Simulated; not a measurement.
The reference is AlAs in the zinc blende structure (space group F-43m, No. 216; a = 5.674 Å). Axes: x, y, z lie along the cube axes.

Perturbation: uniaxial stress, 2 GPa compression along x, with the cell and atoms free to relax against it.

Levels (PAW, earlier PAW set): PBEsol (420 eV, scalar-relativistic without spin-orbit coupling); r2SCAN (500 eV, no SOC); HSE06 (420 eV, no SOC); PBEsol+SOC (420 eV, with spin-orbit coupling); HSE06+SOC (420 eV, noncollinear with spin-orbit coupling).

At the geometry relaxed with PBEsol, these levels gave the following band gaps, in shuffled order: (a) 1.81 eV, (b) 1.08 eV, (c) 1.53 eV, (d) 1.75 eV, (e) 1.02 eV.

**Question.** Match each gap to its level.

**Answer.** (a) HSE06; (b) PBEsol; (c) r2SCAN; (d) HSE06+SOC; (e) PBEsol+SOC.

Single points use the geometry relaxed with PBEsol. HSE06 was sampled on its mesh, a few special points and the semilocal edge points, so its gap is an upper bound. Differences between runs with and without spin-orbit coupling are approximate. Load acts through the strain it causes; cell and atoms are relaxed under it. Beyond what the load breaks, stability against distortions was not tested.
